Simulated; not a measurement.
Starting structure for a constructed model of the (110) surface of bcc Ta, a pseudomorphic layer of Ru in the host's stacking (bottom of the slab: a bare face, its two planes held).

```xyz
7
Lattice="2.8744 0.0000 0.0000 -0.9581 2.7100 0.0000 0.0000 0.0000 31.0000" Properties=species:S:1:pos:R:3 pbc="T T T"
Ta     0.9581     1.3550     8.2181
Ta     0.0000     0.0000    10.5650
Ta     0.9581     1.3550    12.9119
Ta     0.0000     0.0000    15.2589
Ta     0.9581     1.3550    17.6058
Ta     0.0000     0.0000    19.9527
Ru     0.9581     1.3550    22.7819
```

All values below come from PBE (plane waves to 420 eV, PAW).

Model: 7-atom slab, 14.6 Å thick at the start, 14x14x1 mesh, Fermi-Dirac 0.1 eV, dipole correction, 2 atoms held, the rest relaxed; start symmetry kept, larger cells not searched; no spin, no spin-orbit, no U. Held atoms (counted from 1): 1, 2.

**Question.** Which atoms move most when this structure relaxes, how far, and what energy is gained?

**Answer.** the energy falls by 1.68 eV. It is one candidate, not shown to be the stable structure of the face. Moves over a fifth of the largest (Å, atoms counted from 1):

```csv
atom,Δx,Δy,Δz
Ru7,0.00,0.00,-0.89
```

Path of the relaxation:

```csv
step,E − E_final (eV),largest force component (eV/Å)
1,1.683,2.250
2,0.902,2.348
3,0.329,1.652
4,0.079,0.488
5,0.009,0.145
6,0.000,0.024
7,0.000,0.002
```
